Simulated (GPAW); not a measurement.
# Short convergence ladders for PbI2 (P3m1, 3 atoms in the cell)

```
CELL_PARAMETERS angstrom
      2.29140    -3.96882     0.00000
      2.29140     3.96882     0.00000
      0.00000     0.00000     7.01490
ATOMIC_POSITIONS crystal
  Pb 0.00000 0.00000 0.00713
  I  0.33333 0.66667 0.26800
  I  0.66667 0.33333 0.73200
```

Base method: PBE, GPAW PAW datasets PBE (gpaw-data 1.0.1) (plane waves; GPAW).

Base settings: mode = pw; ecut = 550 eV; xc = PBE; kpts = 3 3 2; mesh shift (steps) = 0 0 0; occupations.name = fermi-dirac; occupations.width = 0.01 eV; nbands = -4; convergence.forces = 0.001 eV/Å; convergence.bands = -2.

**The width of Fermi-Dirac smearing**

The mesh stays at the base's, so the ladder's end is converged at best in this setting alone.

Only quantities that move along the ladder and can be compared are tabulated.

| occupations.width | free energy less the last step's (meV/atom) | pressure (GPa) | largest difference of a force vector from the last step's (eV/Å) |
|---|---|---|---|
| 1 eV | -504.34 | 3.24 | 0.553 |
| 0.5 eV | -38.09 | 1.29 | 0.062 |
| 0.2 eV | -0.16 | 1.06 | 0.001 |
| 0.1 eV | 0.00 | 1.06 | 0.000 |
| 0.02 eV | 0.00 | 1.06 | 0.000 |

Widest occupations.width that holds the free energy within 0.5 meV/atom of the last step, with all finer ones: 0.2 eV; the step before is off by 38 meV/atom.

Widest occupations.width that holds the pressure within 0.1 GPa of the last step, with all finer ones: 0.2 eV; the step before is off by 0.23 GPa.

Widest occupations.width that holds the forces within 0.01 eV/Å of the last step, with all finer ones: 0.2 eV; the step before is off by 0.062 eV/Å.

**The setting conv density**

In this ladder: convergence.forces = default. Moved along: convergence.energy, convergence.eigenstates.

The mesh stays at the base's, so the ladder's end is converged at best in this setting alone.

Only quantities that move along the ladder and can be compared are tabulated.

| convergence.density | pressure (GPa) | largest difference of a force vector from the last step's (eV/Å) | gap on the mesh (eV) |
|---|---|---|---|
| 0.01 e/electron | 1.12 | 0.067 | 2.182 |
| 0.001 e/electron | 1.16 | 0.027 | 2.195 |
| 0.0001 e/electron | 1.05 | 0.004 | 2.197 |
| 1e-06 e/electron | 1.06 | 0.000 | 2.198 |
| 1e-07 e/electron | 1.06 | 0.000 | 2.198 |

Coarsest convergence.density that holds the forces within 0.02 eV/Å of the last step, with all finer ones: 0.0001 e/electron; the step before is off by 0.027 eV/Å.

Coarsest convergence.density that holds the gap on the mesh within 0.01 eV of the last step, with all finer ones: 0.001 e/electron; the step before is off by 0.016 eV.

Coarsest convergence.density that holds the pressure within 0.05 GPa of the last step, with all finer ones: 0.0001 e/electron; the step before is off by 0.10 GPa.

On the base run: the starting cell has typed, rounded lattice constants, without a prior relaxation at this level. Its lattice was rescaled by up to half a per cent. One atom was moved a little off its site on purpose. Spin-orbit coupling is off.
